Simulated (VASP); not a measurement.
**Mg2Ge: stress against strain**

Mg2Ge (antifluorite, Fm-3m, 21.917 Å³/atom and stress up to 0.13 GPa in the relaxed cell, cube axes along x, y and z) under a strain ε along a cube axis (axis z), the other axes held. PBE in VASP (plane waves, PAW), 480 eV, 8×8×8 Γ-centred mesh, Gaussian smearing 0.05 eV; ions are relaxed, or left where forces stay under 0.02 eV/Å, within the symmetry of each cell. Stress is positive for a compressed cell.

Here s stands for strain and y for stress zz.

| strain (%) | stress zz (GPa) |
|---|---|
| -1.50 | 1.82 |
| -1.00 | 1.25 |
| -0.50 | 0.68 |
| 0.00 | 0.13 |
| 0.50 | -0.41 |
| 1.00 | -0.94 |
| 1.50 | -1.45 |
| 3.00 | ? |

Problem. Fit y against s with a straight line, and predict the withheld value at s = 3.00.

Solution. Means: s 0, y 0.154. About the means, the sum of products is -7.6400 and the sum of squares of s is 7.0000; the slope is their ratio. Least squares gives y = 0.154 - 1.0914·s. Residuals (row less fit): 0.029, 0.005, -0.020, -0.024, -0.018, -0.003, 0.033; standard error 0.026 (degrees of freedom: 5). The slope gives the elastic constant C11 = 109.1 ± 1.0 GPa (± standard error of the fit, which holds the terms cut off). At the withheld row, y = 0.154 - 1.0914 × 3.0 = -3.120 GPa. The calculation gives -2.94 GPa, 0.180 GPa above the prediction (3.8 % of the range of y in the table). The row lies outside the fitted rows, so this is an extrapolation. From the scatter of the fitted rows alone, a prediction at this place has a standard error of 0.040 GPa, so the miss is 4.5 times that.

A polynomial of degree 2 through the 12 other runs of the series gives -2.94 there, so most of the miss is curvature that the fit leaves out. Rows are the converged runs of the series near zero and its far end, less any whose ions stayed unrelaxed beside relaxed ones; series whose fitted rows scatter by over a few per cent of the range, as at a crossing or softening among them, aren't shown in this form. Most that stay on the fit to the last digits aren't either.
